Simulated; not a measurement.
## Nb3Al in the A15 (Cr3Si type) structure (space group Pm-3n, No. 223; a cell from a computed database, its experimental status unchecked)

```yaml
crystal:
  lattice:
    - [5.14348, 0.00000, 0.00000]
    - [0.00000, 5.14348, 0.00000]
    - [0.00000, 0.00000, 5.14348]
  atoms:
    - { symbol: Al, position: [0.00000, 0.00000, 0.00000] }
    - { symbol: Al, position: [0.50000, 0.50000, 0.50000] }
    - { symbol: Nb, position: [0.25000, 0.00000, 0.50000] }
    - { symbol: Nb, position: [0.75000, 0.00000, 0.50000] }
    - { symbol: Nb, position: [0.50000, 0.75000, 0.00000] }
    - { symbol: Nb, position: [0.50000, 0.25000, 0.00000] }
    - { symbol: Nb, position: [0.00000, 0.50000, 0.75000] }
    - { symbol: Nb, position: [0.00000, 0.50000, 0.25000] }
```

All numbers come from PBEsol, PAW, 420 eV (without spin-orbit coupling). Γ-centred 9×9×9 mesh, Fermi–Dirac width 0.05 eV.

* **Volume per atom**: 17.01 Å³
* **Density**: 7.46 g/cm³
* **Band gap**: zero
* **Total energy**: -3502.908 eV/atom (σ→0; compares only within this code and set-up)

No phonon test of stability was made. All final runs are without spin polarisation. Nb3Al has a high density of states at the Fermi level; it is known as a superconductor, not as a magnet.
